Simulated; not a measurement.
**Cohesive energy of GeSe (model structure, started from the NiAs type, P6₃/mmc, No. 194, 4 atoms in the cell) at several levels of theory**

No measured value is used here. The PBE-D3(BJ) run warned that an interatomic distance lies near a switch of the dispersion term, which can move its relaxed cell.

```json
[
 {"level (code)": "LDA", "value (eV/atom)": "4.21", "cell (Å³/atom)": "21.41"},
 {"level (code)": "PBE", "value (eV/atom)": "(withheld)", "cell (Å³/atom)": "23.26"},
 {"level (code)": "PBEsol", "value (eV/atom)": "3.75", "cell (Å³/atom)": "21.96"},
 {"level (code)": "PBE-D3(BJ)", "value (eV/atom)": "3.66", "cell (Å³/atom)": "22.26"}
]
```

### Question
Some entries are withheld; supply them.

### Answer

- PBE, value (eV/atom): 3.32

Free atoms are spin-polarised, in the lowest state found; at levels without +SOC their spin–orbit coupling is left out.  Each level is taken at its own relaxed cell. The program's density-functional and Hartree–Fock values are scalar-relativistic unless marked +SOC, with PAW data made under PBE.

A model structure was made by putting elements into a prototype or built by hand; it is no filed structure, need not be a known phase, and can be a saddle point held by its symmetry.
